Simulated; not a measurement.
This concerns the formation energy of BaSrTi2O6 (P4mm) from the elements. Reaction: 2 Ti (hcp) + Sr (fcc) + Ba (bcc) + 3 O2 (gas) → BaSrTi2O6 (P4mm). Negative: the products are lower in energy. The value is per atom of the solid.

BaSrTi2O6 (P4mm), 10 atoms in the cell; this is a structure built by hand that this text hasn't matched to a measured one; spin state with PBE: run without spin, k-point mesh 8×8×4 on the run's own vectors.
```xyz
10
Lattice="3.9581 0.0000 0.0000 0.0000 3.9581 0.0000 0.0000 0.0000 8.1713" Properties=species:S:1:pos:R:3 pbc="T T T"
Ba     0.0000     0.0000     0.1180
O      1.9791     1.9791    -0.0727
Ti     1.9791     1.9791     2.2721
O      1.9791     0.0000     2.1120
O      0.0000     1.9791     2.1120
Sr     0.0000     0.0000     4.2366
O      1.9791     1.9791     4.0826
Ti     1.9791     1.9791     6.2492
O      1.9791     0.0000     6.0621
O      0.0000     1.9791     6.0621
```

Ti (hcp, P6₃/mmc), 2 atoms in the cell; spin state with PBE: run without spin, k-point mesh 24×24×14 on the run's own vectors. Conventional cell: a = 2.9399 Å, b = 2.9399 Å, c = 4.6538 Å, α = 90.00°, β = 90.00°, γ = 120.00°.

Sr (fcc, Fm-3m), 1 atom in the cell, k-point mesh 18×18×18 on the run's own vectors. Conventional cell: a = 6.039 Å, b = 6.039 Å, c = 6.039 Å, α = 90.00°, β = 90.00°, γ = 90.00°.

Ba (bcc, Im-3m), 1 atom in the cell, k-point mesh 18×18×18 on the run's own vectors. Conventional cell: a = b = c = 5.0200 Å, α = β = γ = 90.00°.

An isolated O2 molecule (triplet) in a box of 11 × 11 × 13 Å.

All numbers come from an electronic-structure code, plane waves with PAW, the program's default PAW set, cutoff 420 eV, 500 eV for r2SCAN. The structures are at rest with PBE; other levels are single points on them. HSE06 runs on coarser k-point meshes, mended by the PBE difference between the two meshes. Some cells are metallic or hold partly filled levels, where a hybrid on a coarse mesh is less sure. Neutral cells; Fermi-Dirac smearing of at most 0.10 eV in the solids, energies taken to zero width. The lattices are those relaxed with PBE, except that of Ba, which was held at its starting value, so at other levels the solids can be strained, which adds to the spread. A dispersion term (D3(BJ), or D4 for r2SCAN) was computed beside these levels and is taken off wherever the name lacks it. No zero-point or thermal terms. Apart from the held Ba lattice, cells are local rest points, mostly with their start's symmetry. The runs are scalar-relativistic, without spin-orbit coupling.

### Question
What is the computed value (r2SCAN)?

### Answer
-3.43 eV/atom, for 2 Ti (hcp) + Sr (fcc) + Ba (bcc) + 3 O2 (gas) → BaSrTi2O6 (P4mm).

### Question
List the value at the remaining levels and say how far they part.

### Answer
```tsv
Functional	value (eV/atom)	less r2SCAN
HSE06	-3.26	0.17
```

The levels shown span 0.17 eV/atom, from r2SCAN (-3.43) to HSE06 (-3.26).
